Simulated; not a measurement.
Start from GaN in the zinc blende structure (space group F-43m, No. 216).

```yaml
crystal:
  lattice:
    - [0.00000, 2.24904, 2.24904]
    - [2.24904, 0.00000, 2.24904]
    - [2.24904, 2.24904, 0.00000]
  atoms:
    - { symbol: N, position: [0.75000, 0.75000, 0.75000] }
    - { symbol: Ga, position: [0.00000, 0.00000, 0.00000] }
```

Levels (PAW): PBEsol (420 eV, spin-orbit coupling left out); HSE06 (420 eV, spin-orbit coupling left out).

Its gap is 1.70 eV with PBEsol and 3.00 eV with HSE06.

Modification: Al replaces 25.0 % of the Ga, ordered in a cell of 8 atoms (starting symmetry R3m) and fully relaxed.

With PBEsol the gap becomes 2.10 eV.

Problem. If the HSE06 correction stayed the same, what would the HSE06 gap be, and what does the HSE06 run give?

Solution. A rigid correction of +1.30 eV gives 3.40 eV. The HSE06 run gives 3.42 eV, so the two effects roughly add.

Single points use the geometry relaxed with PBEsol. Each cell is one ordered arrangement of few atoms, which overstates ordering effects compared with a random alloy. No phonon test of stability was made. This is not the structure that GaN has at room temperature and ambient pressure. This is not the structure that AlN has at room temperature and ambient pressure.
